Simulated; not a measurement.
A structure of Mg-slab on WS2 (a run towards one local minimum of the spacing) (WS2 trigonal-prismatic (1H); facing atoms over hollows or bridges; layers strained to one cell) off equilibrium:

```
CELL_PARAMETERS angstrom
      3.15936     0.00000     0.00000
     -1.57968     2.73608     0.00000
      0.00000     0.00000    31.72000
ATOMIC_POSITIONS crystal
  S  0.66667 0.33333 0.28373
  W  0.33333 0.66667 0.33323
  S  0.66667 0.33333 0.38272
  Mg 0.00000 0.00000 0.47415
  Mg 0.66667 0.33333 0.55485
  Mg 0.00000 0.00000 0.63556
  Mg 0.66667 0.33333 0.71627
```

Method: PBE+D3(BJ) (plane waves to 420 eV, PAW). Spin–orbit coupling is left out. Its k-point mesh 15×15×1, Fermi–Dirac width 0.05 eV. A dipole correction is on.

Question: What forces act on the atoms (eV/Å, in the order given)?

Answer: 
```tsv
atom	Fx	Fy	Fz
S1	0.000	0.000	-0.153
W2	0.000	0.000	-0.241
S3	0.000	0.000	0.432
Mg4	0.000	0.000	-0.080
Mg5	0.000	0.000	0.042
Mg6	0.000	0.000	-0.068
Mg7	0.000	0.000	0.068
```
